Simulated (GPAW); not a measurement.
**A short convergence ladder for SrSi (Cm, 4 atoms in the cell)**

```
CELL_PARAMETERS angstrom
      2.42164    -5.67650     0.00000
      2.42164     5.67650     0.00000
      0.00000     0.00000     4.06799
ATOMIC_POSITIONS crystal
  Sr 0.36129 0.63871 0.26229
  Sr 0.63871 0.36129 0.75000
  Si 0.06371 0.93629 0.25000
  Si 0.93629 0.06371 0.75000
```

Base method: PBEsol, GPAW PAW datasets PBEsol (made by gpaw-setup) (plane waves; GPAW).

Base settings: mode = pw; ecut = 550 eV; xc = PBEsol; kpts = 3 3 3; mesh shift (steps) = 0 0 0; occupations.name = fermi-dirac; occupations.width = 0.1 eV; nbands = -12; convergence.density = 1e-05 e/electron; convergence.energy = 1e-05 eV/electron.

Core times come from one kind of shared machine, to one figure; runs under 30 s give none.

**The relaxed cell against the cutoff**

On SrSi (Cmcm, 4 atoms in the cell): atoms on their sites.

In this ladder: optimizer = LBFGS; fmax = 0.02 eV/Å.

The mesh stays at the base's, so the ladder's end is converged at best in this setting alone.

| ecut | relaxed volume (Å³/atom) | relaxation steps | core time / last (rough) |
|---|---|---|---|
| 275 eV | 26.557 | 9 | 0.3 |
| 330 eV | 26.838 | 9 | 0.3 |
| 385 eV | 26.882 | 9 | 0.4 |
| 470 eV | 26.903 | 9 | 0.8 |
| 550 eV | 26.940 | 9 | 0.6 |
| 660 eV | 26.952 | 9 | 1.0 |
| 825 eV | 26.978 | 9 | 1 |
| 1100 eV | 26.978 | 9 | 1 |

Coarsest ecut that holds the relaxed volume within 0.054 Å³/atom of the last step, with all finer ones: 550 eV; the step before is off by 0.075 Å³/atom.

At the lowest cutoff the cell relaxes to a volume 1.6 % smaller than at the highest.

On the base run: the starting cell comes from a database of computed structures (which also holds hypothetical and non-ambient phases and stackings), without a prior relaxation at this level. Its lattice was rescaled by up to half a per cent. One atom was moved a little off its site on purpose. Without a gap this mesh is coarse (it stands for a supercell whose shortest vector is 12 Å).
